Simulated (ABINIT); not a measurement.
**Short convergence ladders for hcp Ag (P6_3/mmc, 2 atoms in the cell; silver's stable form is fcc)**

```
CELL_PARAMETERS angstrom
      2.90769     0.00000     0.00000
     -1.45384     2.51813     0.00000
      0.00000     0.00000     4.67815
ATOMIC_POSITIONS crystal
  Ag 0.33333 0.66667 0.25000
  Ag 0.66667 0.33333 0.75000
```

Base method: LDA (PW92), norm-conserving pseudopotentials (PseudoDojo nc-sr-04 LDA standard) (plane waves; ABINIT).

Base settings: pseudos = [Ag.upf]; ecut = 43 Ha; occopt = 7; tsmear = 0.1 eV; ngkpt = 6 6 3; nshiftk = 1; shiftk = 0 0 0; potentials = PseudoDojo nc-sr-04 LDA standard; nband = 25; kptopt = 1.

Core times come from one kind of shared machine, to one figure; runs under 30 s give none.

**Zone-centre phonons against the cutoff**

In this ladder: tolvrs = default; prtwf = default; prtden = default; istwfk = *1; tolvrs1 = 1e-16; ndtset = 2; prtwf1 = 1; getwfk2 = 1; kptopt2 = 2.

The mesh stays at the base's, so the ladder's end is converged at best in this setting alone.

Frequencies are those of the unrelaxed cell, without the LO-TO term of polar crystals.

Only quantities that move along the ladder and can be compared are tabulated.

| ecut | highest zone-centre frequency (cm⁻¹) | core time / last (rough) |
|---|---|---|
| 30 Ha | 159.8 | 0.7 |
| 43 Ha | 163.1 | 1.0 |
| 64 Ha | 163.1 | 1 |

All cutoffs shown, from 30 Ha up, hold the highest zone-centre frequency within 10 cm⁻¹ of the last step. At 22 Ha the response calculation broke down and gave no meaningful frequency.

**Zone-centre phonons against the mesh**

In this ladder: tolvrs = default; prtwf = default; prtden = default; istwfk = *1; tolvrs1 = 1e-16; ndtset = 2; prtwf1 = 1; getwfk2 = 1; kptopt2 = 2.

Frequencies are those of the unrelaxed cell, without the LO-TO term of polar crystals.

Only quantities that move along the ladder and can be compared are tabulated.

```csv
ngkpt,highest zone-centre frequency (cm⁻¹),core time / last (rough)
4 4 2,152.4,0.08
5 5 3,163.0,0.2
8 8 5,162.5,0.4
10 10 6,163.6,1
```

Coarsest ngkpt that holds the highest zone-centre frequency within 10 cm⁻¹ of the last step, with all finer ones: 5 5 3, at about 0.2 of the last step's time; the step before is off by 11 cm⁻¹.

On the base run: the starting cell comes from a database of computed structures (which also holds hypothetical and non-ambient phases and stackings), without a prior relaxation at this level. Its lattice was rescaled by up to half a per cent. In the base run, with a pressure of about -6 GPa the cell is away from its equilibrium volume at this level. Without a gap this mesh is coarse (it stands for a supercell whose shortest vector is 14 Å).
